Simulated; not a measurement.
The complex Al vacancy + Os on the Al site in fcc Al (the Al site; Al 2.86 Å away) and its isolated parts, neutral cells.

Level of theory: PBE, PAW (plane waves to 420 eV). Set-up: 108-site cell; 4×4×4 shifted k-points; finite-size errors of tenths of an eV; the relaxation kept the symmetry of the starting site.

```csv
defect,charge,"E_f, elements as references (eV)"
Al vacancy,0,0.58
Os on the Al site,0,-1.25
Al vacancy + Os on the Al site,0,-0.67
```

Binding energy, the parts less the complex: 0.58 + -1.25 − (-0.67) = 0.00 eV, within the error of this cell, so no clear binding.
